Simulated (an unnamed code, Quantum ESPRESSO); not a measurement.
An unnamed-code input for a self-consistent single point of I (P1, 4 atoms in the cell) (DFT, PBE, plane waves, PAW files):

Unnamed-code input:
```yaml
crystal:
  lattice:
    - [2.402904, -3.646996, 0.000000]
    - [2.402904, 3.646996, 0.000000]
    - [0.000000, 0.000000, 9.822307]
  atoms:
    - { symbol: I, position: [0.858209, 0.839173, 0.879036] }
    - { symbol: I, position: [0.653713, 0.661950, 0.381950] }
    - { symbol: I, position: [0.345432, 0.351438, 0.619685] }
    - { symbol: I, position: [0.142646, 0.147439, 0.119329] }
basis:
  ecutwfc: 420.0
kpoints:
  mp_grid: { grid: [4, 4, 2] }
hamiltonian:
  xc: pbe
  pseudopotentials: { paw: { folder: ./paw }, kind: paw }
scf:
  occupations: { method: fermi_dirac, width: 0.01 }
output:
  forces: true
  eigenvalues: true
  stress: true
```

### Question
Translate this input to Quantum ESPRESSO.

### Answer
One input that does it (others would too):

```fortran
&CONTROL
 calculation = 'scf'
 prefix = 'scf'
 outdir = './tmp'
 pseudo_dir = './'
 tprnfor = .true.
 tstress = .true.
/
&SYSTEM
 ibrav = 0
 nat = 4
 ntyp = 1
 ecutwfc = 40
 ecutrho = 200
 occupations = 'smearing'
 smearing = 'fd'
 degauss = 0.000734986
/
&ELECTRONS
 conv_thr = 1.0e-11
 mixing_beta = 0.5
/
ATOMIC_SPECIES
I    126.9045  i_pbe_v1.uspp.F.UPF
CELL_PARAMETERS {bohr}
   4.5408304638    -6.8918236176     0.0000000000
   4.5408304638     6.8918236176     0.0000000000
   0.0000000000     0.0000000000    18.5614701420
ATOMIC_POSITIONS {crystal}
I     0.8582090000    0.8391730000    0.8790360000
I     0.6537130000    0.6619500000    0.3819500000
I     0.3454320000    0.3514380000    0.6196850000
I     0.1426460000    0.1474390000    0.1193290000
K_POINTS {automatic}
4 4 2  0 0 0
```

Basis, cutoffs, solver keys and any potentials are the target program's own. This input uses DFT, PBE, plane waves, GBRV 1.5 ultrasoft (PBE) pseudopotentials.

The starting cell has typed, rounded lattice constants, without a prior relaxation at this level. Its lattice was rescaled by a random factor within 2.5 % of one. For this run, on top of that: atoms moved at random.
